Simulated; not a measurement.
A structure of (Ti,Zr)O2 alloy cell TiZrO4 (rutile start) off equilibrium:

```yaml
crystal:
  lattice:
    - [4.78695, 4.78695, 0.00000]
    - [-4.79588, 4.79588, 0.00000]
    - [0.00000, 0.00000, 6.25601]
  atoms:
    - { symbol: Ti, position: [0.00000, 0.00000, 0.99213] }
    - { symbol: Ti, position: [0.00000, 0.00000, 0.50787] }
    - { symbol: Zr, position: [0.50000, 0.50000, 0.99355] }
    - { symbol: Zr, position: [0.50000, 0.50000, 0.50645] }
    - { symbol: Zr, position: [0.50000, 0.00000, 0.25000] }
    - { symbol: Ti, position: [0.50000, 0.00000, 0.75000] }
    - { symbol: Zr, position: [0.00000, 0.50000, 0.25000] }
    - { symbol: Ti, position: [0.00000, 0.50000, 0.75000] }
    - { symbol: O, position: [0.29809, 0.00000, 0.98664] }
    - { symbol: O, position: [0.29809, 0.00000, 0.51336] }
    - { symbol: O, position: [0.80980, 0.50000, 0.98308] }
    - { symbol: O, position: [0.80980, 0.50000, 0.51692] }
    - { symbol: O, position: [0.50000, 0.30478, 0.25000] }
    - { symbol: O, position: [0.50000, 0.28742, 0.75000] }
    - { symbol: O, position: [0.00000, 0.81530, 0.25000] }
    - { symbol: O, position: [0.00000, 0.80774, 0.75000] }
    - { symbol: O, position: [0.50000, 0.69522, 0.25000] }
    - { symbol: O, position: [0.50000, 0.71258, 0.75000] }
    - { symbol: O, position: [0.00000, 0.18470, 0.25000] }
    - { symbol: O, position: [0.00000, 0.19227, 0.75000] }
    - { symbol: O, position: [0.70191, 0.00000, 0.98664] }
    - { symbol: O, position: [0.70191, 0.00000, 0.51336] }
    - { symbol: O, position: [0.19020, 0.50000, 0.98308] }
    - { symbol: O, position: [0.19020, 0.50000, 0.51692] }
```

The numbers are results of PBE (plane waves to 420 eV, PAW), not measurements. Spin–orbit coupling is left out; the runs are not spin-polarised. Its k-point mesh 4×4×4, Fermi–Dirac width 0.01 eV.

Q: What forces act on the atoms (eV/Å, in the order given), and what is the pressure?

A: 
| atom | Fx | Fy | Fz |
|---|---|---|---|
| Ti1 | 0.000 | 0.000 | 0.202 |
| Ti2 | 0.000 | 0.000 | -0.202 |
| Zr3 | 0.000 | 0.000 | 0.379 |
| Zr4 | 0.000 | 0.000 | -0.379 |
| Zr5 | 0.000 | 0.000 | 0.000 |
| Ti6 | 0.000 | 0.000 | 0.000 |
| Zr7 | 0.000 | 0.000 | 0.000 |
| Ti8 | 0.000 | 0.000 | 0.000 |
| O9 | 0.257 | 0.257 | 0.091 |
| O10 | 0.257 | 0.257 | -0.091 |
| O11 | 0.000 | 0.000 | 0.165 |
| O12 | 0.000 | 0.000 | -0.165 |
| O13 | -0.180 | 0.180 | 0.000 |
| O14 | -0.608 | 0.608 | 0.000 |
| O15 | 0.183 | -0.183 | 0.000 |
| O16 | -0.066 | 0.066 | 0.000 |
| O17 | 0.180 | -0.180 | 0.000 |
| O18 | 0.608 | -0.608 | 0.000 |
| O19 | -0.183 | 0.183 | 0.000 |
| O20 | 0.066 | -0.066 | 0.000 |
| O21 | -0.257 | -0.257 | 0.091 |
| O22 | -0.257 | -0.257 | -0.091 |
| O23 | 0.000 | 0.000 | 0.165 |
| O24 | 0.000 | 0.000 | -0.165 |

Pressure: -1.94 GPa.
